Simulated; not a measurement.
A 72-atom cell of H on the N site in epsilon TaN, charge 0, off equilibrium (a step of a relaxation). Method: PBE, PAW (plane waves to 420 eV). 4×4×4 Γ-centred k-points, no spin polarisation. The relaxation began from host sites. No random moves were made, so the site's symmetry is held.

```
72
Lattice="10.455 0.000 0.000 -5.227 9.054 0.000 0.000 0.000 8.764" Properties=species:S:1:pos:R:3 pbc="T T T"
Ta     0.000     0.000     0.000
Ta     0.000     3.018     1.461
Ta     2.614     1.509     1.461
H     -1.026     1.776     0.000
N      2.051     0.000     0.000
N      1.588     2.751     0.000
Ta     0.000     0.000     2.921
Ta     0.000     3.018     4.382
Ta     2.614     1.509     4.382
N     -1.026     1.776     2.921
N      2.051     0.000     2.921
N      1.588     2.751     2.921
Ta     0.000     0.000     5.843
Ta     0.000     3.018     7.303
Ta     2.614     1.509     7.303
N     -1.026     1.776     5.843
N      2.051     0.000     5.843
N      1.588     2.751     5.843
Ta    -2.614     4.527     0.000
Ta    -2.614     7.545     1.461
Ta     0.000     6.036     1.461
N     -3.639     6.303     0.000
N     -0.562     4.527     0.000
N     -1.026     7.277     0.000
Ta    -2.614     4.527     2.921
Ta    -2.614     7.545     4.382
Ta     0.000     6.036     4.382
N     -3.639     6.303     2.921
N     -0.562     4.527     2.921
N     -1.026     7.277     2.921
Ta    -2.614     4.527     5.843
Ta    -2.614     7.545     7.303
Ta     0.000     6.036     7.303
N     -3.639     6.303     5.843
N     -0.562     4.527     5.843
N     -1.026     7.277     5.843
Ta     5.227     0.000     0.000
Ta     5.227     3.018     1.461
Ta     7.841     1.509     1.461
N      4.202     1.776     0.000
N      7.279     0.000     0.000
N      6.815     2.751     0.000
Ta     5.227     0.000     2.921
Ta     5.227     3.018     4.382
Ta     7.841     1.509     4.382
N      4.202     1.776     2.921
N      7.279     0.000     2.921
N      6.815     2.751     2.921
Ta     5.227     0.000     5.843
Ta     5.227     3.018     7.303
Ta     7.841     1.509     7.303
N      4.202     1.776     5.843
N      7.279     0.000     5.843
N      6.815     2.751     5.843
Ta     2.614     4.527     0.000
Ta     2.614     7.545     1.461
Ta     5.227     6.036     1.461
N      1.588     6.303     0.000
N      4.665     4.527     0.000
N      4.202     7.277     0.000
Ta     2.614     4.527     2.921
Ta     2.614     7.545     4.382
Ta     5.227     6.036     4.382
N      1.588     6.303     2.921
N      4.665     4.527     2.921
N      4.202     7.277     2.921
Ta     2.614     4.527     5.843
Ta     2.614     7.545     7.303
Ta     5.227     6.036     7.303
N      1.588     6.303     5.843
N      4.665     4.527     5.843
N      4.202     7.277     5.843
```

Q: Which atoms (counted from 1) feel the largest forces, and how much energy is released by the end of this relaxation?

A: 
```
atom     Fx     Fy     Fz  size (eV/Å)
----  -----  -----  -----  -----------
Ta1   -0.45   0.78   0.00         0.90
Ta2    0.52  -0.23  -0.25         0.62
Ta14   0.52  -0.23   0.25         0.62
Ta39  -0.06  -0.56  -0.25         0.62
Ta51  -0.06  -0.56   0.25         0.62
```
Relaxation lowers the energy by 0.21 eV.
